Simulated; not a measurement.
Input for Cu-slab on hBN (a single SCF run at fixed atoms and spacing) (the planes next to the gap being B/N below and Cu above; facing Cu atop N, held by symmetry; layers strained to one cell):

Input:
```yaml
crystal:
  lattice:
    - [2.508819013, 0.0, 0.0]
    - [-1.254409507, 2.172700999, 0.0]
    - [0.0, 0.0, 27.283]
  atoms:
    - { symbol: B, position: [0.333333333, 0.666666667, 0.330222976] }
    - { symbol: N, position: [0.666666667, 0.333333333, 0.329783121] }
    - { symbol: Cu, position: [0.666666667, 0.333333333, 0.442742437] }
    - { symbol: Cu, position: [0.333333333, 0.666666667, 0.518844567] }
    - { symbol: Cu, position: [0.0, 0.0, 0.59448204] }
    - { symbol: Cu, position: [0.666666667, 0.333333333, 0.67095486] }
  symmetry: { detect: true }
basis:
  ecutwfc: 500
  ecutrho_ratio: 4
  xc_grid: 4
kpoints:
  mp_grid: { grid: [21, 21, 1] }
hamiltonian:
  xc: r2scan
  dispersion: none
  pseudopotentials: { kind: paw }
scf:
  n_extra_bands: 19
  occupations: { method: fermi_dirac, width: 0.05 }
  convergence: { dr2_threshold: 0.000000001 }
output:
  eigenvalues: true
efield:
  axis: 3
  dipole_correction: true
```

All values below come from r2SCAN (plane waves to 500 eV, PAW). Spin–orbit coupling is left out. Its k-point mesh 21×21×1, Fermi–Dirac width 0.05 eV. A dipole correction is on.

What does the end of the output print (band table and long remarks left out, numbers rounded to eight decimals)?


```
SCF converged after 18 iterations
an eigenvalue changed by more than its tolerance at an iteration that met the thresholds in force, so the SCF went on 2 times, its first undamped step at …
Free energy (F): -27068.006138 eV
Harris-Foulkes:  -27068.006138 eV  (|F-HF|=0.00e0)
Internal energy: -27067.991878 eV  (E = F + TS)
E sigma→0 (E₀):  -27067.999008 eV
Entropy (-TS):   -0.014259 eV (-2.377 meV/atom)
Fermi energy:    3.684632 eV
Dipole field:    D = -0.041014 V/Å  (p = -0.033708 e·Å, saw-weighted, corrected)
Work function:   Φ+ = 4.9200 eV   Φ− = 3.8010 eV
Levels:          The Fermi level and band energies are counted from a zero that moves with the ramp; work functions are not
--- Per-component energies (eV) ---
  E_band       = -2573.756146
  E_kinetic    = 1382.506235
  E_local      = -235537.321994  (includes V_loc(G=0)·N_el)
  E_nonlocal   = 1642.055067
  E_hartree    = 116254.882109
  E_xc         = -424.541665
  E_vxc        = -622.656495  (∫ρ·V_xc dr)
  E_paw        = -6925.789955  (= ΣΔE_a)
  E_vpaw       = -1994.514649  (= ΣTr[D̂ρ^β])
  E_aug_tail   = 0.000626  (compensation charges beyond the density's cutoff)
  E_vtau       = 43.140508  (kinetic-family band-sum trace: ∫τ·v_τ [+ j·A + Jᵃ·Aᵃ] dr)
  E_efield     = 0.000691  (sawtooth field / dipole correction)
  E_vefield    = 3.271108  (∫n·V_field dr)
  E_ewald      = 96541.469446
  E_core_change = -1.252439  (= ΣΔE_core)
  E_smearing   = -0.014259  (= −TS)
  E_closure    = 0.000000  (closes the sum)
  Σ components = -27068.006138   (vs F -27068.006138, Δ=0.00e0)
```

Cost: roughly 2.8 core-minutes.
